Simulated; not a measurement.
Consider Cd in the hcp (Mg type) structure (space group P6_3/mmc, No. 194; a = 3.0294 Å, c = 5.7589 Å; relaxed with 0.1 eV smearing). Axes: x lies along a and z along c of the hexagonal cell.

All numbers come from an electronic-structure code, PBE, PAW, cutoff 420 eV, spin-orbit coupling left out.

It is then changed as follows: uniaxial strain ε_xx = −2.00 %, all other strain components held at zero, atoms relaxed at fixed cell.

Problem. Predict the stress tensor and what it implies for the stiffness.

Solution. Stress of the strained cell less that of the base (GPa, compression positive):
```
    1.8     0.0     0.0
    0.0     1.0     0.0
    0.0     0.0     0.6
```

Then −Δσ_ii/ε with ε = -0.0200 gives secant stiffness values (nonlinear terms included at this strain): C11 ≈ 92 GPa, C12 ≈ 48 GPa and C13 ≈ 32 GPa.

Stability against distortions was not tested.
